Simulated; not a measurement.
Subject: the formation energy of V_Mo in Mo (bcc, Im-3m). Reaction: 53 Mo (bcc) → cell A.

A: a supercell of 54 sites of Mo (bcc, Im-3m) with one empty Mo site amid 8 Mo; spin state with PBE: run without spin.

Method: PAW, neutral cells at 0 K with nuclei at rest, on structures from PBE. The program runs with its PAW set soft_1. Other levels take these structures. The lattices are those relaxed with PBE, so at other levels the solids can be strained, which adds to the spread. Larger cells are relaxed from a start prepared with the learned potential CHGNet, on a coarser mesh till forces fall under 0.03 eV/Å, which some starts already meet. A dispersion term (D3(BJ), or D4 for r2SCAN) was computed beside these levels and is taken off wherever the name lacks it. Space groups of crystals are read within 0.01 Å. Mesh and cell size may move defect energies by 0.1 eV or more. Cell A has symmetry Pm-3m within 0.02 Å and got no random move, so less symmetric positions, which may lie lower, weren't tried.

Measured vacancy formation enthalpy: 3.12 eV (midpoint of the printed range; sources disagree; as tabulated in arXiv:2006.14365). It comes from high temperatures and an isolated vacancy, so it sets the scale and ranks no level.

**Question.** What do the levels (PBE, r2SCAN) give beside the measured value?

**Answer.** 
```json
[
 {"Functional": "PBE", "computed (eV)": "2.87", "computed less measured": "-0.25"},
 {"Functional": "r2SCAN", "computed (eV)": "3.23", "computed less measured": "0.11"}
]
```

The levels shown span 0.36 eV, from PBE (2.87) to r2SCAN (3.23).
